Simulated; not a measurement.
# Formation energy of CoPt (P4/mmm) from the elements: levels of theory

Subject: the formation energy of CoPt (P4/mmm) from the elements. Reaction: Co (hcp) + Pt (fcc) → CoPt (P4/mmm). The sign is products less reactants. The value is per atom of the solid.

CoPt (P4/mmm), 2 atoms in the cell; spin state with PBE: net moment 2.3 μB a cell. Conventional cell: a = b = 2.6969 Å, c = 3.7222 Å, α = β = γ = 90.00°.

Co (hcp, P6₃/mmc), 2 atoms in the cell; spin state with PBE: parallel moments, net moment 3.2 μB a cell.

Setting: static, neutral cells (PAW) whose structures rest at the PBE level. The program runs with its PAW set soft_1. Other levels take these structures, unless marked own geometry. The lattices are those relaxed with PBE, so at other levels the solids can be strained, which adds to the spread. A dispersion term (D3(BJ), or D4 for r2SCAN) was computed beside these levels and is taken off wherever the name lacks it. Space groups of crystals are read within 0.01 Å. Spin-orbit coupling is left out. Spin states are those reached from the starting moments, not proven ground states. Where moments are parallel, another order may lie lower. The state moves with the level: Co (hcp) has a net moment of 3.5 μB with r2SCAN (own geometry) and 3.2 μB with PBE.

```csv
Functional,value (eV/atom)
PBE,-0.08
PBE+D3(BJ),-0.07
LDA,-0.05
PBEsol,-0.07
RPBE,[?]
r2SCAN (own geometry),-0.15
```

Task: Some entries are withheld; supply them.

Result: 
- RPBE, value (eV/atom): -0.10

The levels shown span 0.10 eV/atom, from r2SCAN (own geometry) (-0.15) to LDA (-0.05).
